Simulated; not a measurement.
# Worked sum: reaction energy

This concerns the reaction energy. Reaction: 1/2 La (P6₃/mmc) + Ti (hcp) + 1/2 K (bcc) + 3/2 O2 (gas) → 1/2 KLaTi2O6 (P4/mmm). Negative: the products are lower in energy.

KLaTi2O6 (P4/mmm), 40 atoms in the cell, a perfect crystal, as a 2 × 2 × 1 repeat of the conventional cell; this is a structure built by hand that this text hasn't matched to a measured one; spin state with PBE: run without spin. Conventional cell: a = b = 3.9307 Å, c = 7.8812 Å, α = β = γ = 90.00°.

The program with PAW potentials; structures come from PBE relaxations, nuclei static, no net charge. The program runs with its default PAW set. A dispersion term (D3(BJ), or D4 for r2SCAN) was computed beside these levels and is taken off wherever the name lacks it. Spin-orbit coupling is left out.

Total energies of the cells in eV, at zero smearing width. They compare only within one column; the weights balance every element.

```tsv
cell	atoms	weight	PBE
KLaTi2O6 (P4/mmm)	40	+1	-64829.72208
La (P6₃/mmc)	4	−1	-25000.38286
Ti (hcp)	2	−4	-4999.33129
K (bcc)	1	−4	-1537.78405
O2 (gas)	2	−12	-1129.93688
```

PBE: (-64829.72208) − (-25000.38286) − 4 × (-4999.33129) − 4 × (-1537.78405) − 12 × (-1129.93688) = -121.635 eV; dividing by 8 gives -15.20 eV.

What follows from the PBE value: Per mole of the reaction as written, -15.204 eV × 96.485 = -1467.0 kJ.
